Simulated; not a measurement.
Base system: Al₂Cu (space group I4/mcm, No. 140; a = 6.059 Å, c = 4.874 Å). Axes: x, y, z lie along a, b, c of the conventional cell.

The values are results of PBE, PAW, 420 eV (no SOC), earlier PAW set, not measurements.

Strains are applied to the cell and any free atomic positions relax; under biaxial strain the out-of-plane vector relaxes too.

One change was made to it. Results:

```json
[
 {"quantity": "pressure (mean of the normal stresses, compression positive)", "base": "0.0 GPa", "after": "0.8 GPa"},
 {"quantity": "energy relative to the base (free energy F)", "base": "0 meV/atom", "after": "+0.5 meV/atom"},
 {"quantity": "band gap", "base": "zero", "after": "zero"}
]
```

Q: Which change produced these results?
A. biaxial strain −3.64 %, plane normal [001], relaxed out of plane
B. biaxial strain +0.91 %, plane normal [001], relaxed out of plane
C. uniaxial strain ε_xx = −0.81 %

A: C, uniaxial strain ε_xx = −0.81 %. For comparison, the pressure in the other runs: biaxial strain +0.91 %, plane normal [001], relaxed out of plane gives -1.1 GPa; biaxial strain −3.64 %, plane normal [001], relaxed out of plane gives 4.7 GPa.

A biaxial case was relaxed in a doubled cell and then solved in the primitive one. Without a gap, meshes like the base's 12×12×12 leave anisotropic stresses uncertain by several tenths of a GPa, and small strain energies with them. No phonon test of stability was made. All final runs are without spin polarisation.
